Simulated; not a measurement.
Functionals compared on Cl on the (100) surface of germanium (p(2x2) alternately buckled dimers; a constructed slab, bottom: dihydride, held), one in a cell of 66 Å², started at the site 'over Ge at depth 1.6 Å', in the program (plane waves, PAW). The structure was relaxed with PBE; the other rows are single points on it, each with its references at the same level. Cutoff 420 eV.

Model: 41-atom slab, 11.3 Å thick at the start with caps and adatoms under the adsorbate (thin: gaps and levels are the slab's own), 3x3x1 mesh, Fermi-Dirac 0.01 eV, dipole correction, 24 atoms held, the rest relaxed; no symmetry held; spin-polarised, ending with about 0.3 μB a cell, a value that depends on the mesh; orders that need a larger cell were not tried, no spin-orbit, no U, no dispersion correction. The slab shows no gap over 0.04 eV on its mesh. At the end it is bonded to Ge. In PBE this state lies 0.09 eV over the lowest of the starts that converged ('top Ge #2'). These notes are the PBE run's. Adsorption energies are against ½ Cl2(g). A negative adsorption energy means that the adsorbate is more stable on the surface than in its reference.

```json
[
 {"functional": "PBE", "adsorption energy (eV)": "-1.71", "work function of the top face (eV)": "5.10", "rough cost of the single point": "–"},
 {"functional": "RPBE", "adsorption energy (eV)": "…", "work function of the top face (eV)": "…", "rough cost of the single point": "around 40 core-minutes (rough)"}
]
```

Question: Complete the blanks.

Answer: 
- RPBE, adsorption energy (eV): -1.59
- RPBE, work function of the top face (eV): 5.04

The program is a first-principles code.
